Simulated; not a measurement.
**A computed series for MgS: alloy series**

The parent structure is MgS in the rock salt structure (space group Fm-3m, No. 225; a = 5.230 Å).

The other end (x = 1) is MgSe in the rock salt structure (space group Fm-3m, No. 225): 20.89 Å³/atom, gap 1.77 eV.

Se replaces a fraction x of S; each row is one arrangement (x, atoms in the cell, starting space group or random), fully relaxed.

The values are results of an electronic-structure code, PBE, PAW, cutoff 420 eV, without spin-orbit coupling, not measurements.

Candidates:
(a) x(Se) = 0.667, 6 atoms, I4/mmm
(b) x(Se) = 0.5, 8 atoms, Pmmn
(c) x(Se) = 0.333, 6 atoms, Immm
(d) x(Se) = 0.667, 6 atoms, Immm

For the base:

| Property | Value |
|---|---|
| Band gap | 2.76 eV |

Order them by band gap, lowest first.

(b) x(Se) = 0.5, 8 atoms, Pmmn (1.91 eV), (d) x(Se) = 0.667, 6 atoms, Immm (1.95 eV), (a) x(Se) = 0.667, 6 atoms, I4/mmm (2.06 eV), (c) x(Se) = 0.333, 6 atoms, Immm (2.24 eV)

Each cell is one ordered arrangement of few atoms, which overstates ordering effects compared with a random alloy. No phonon test of stability was made.
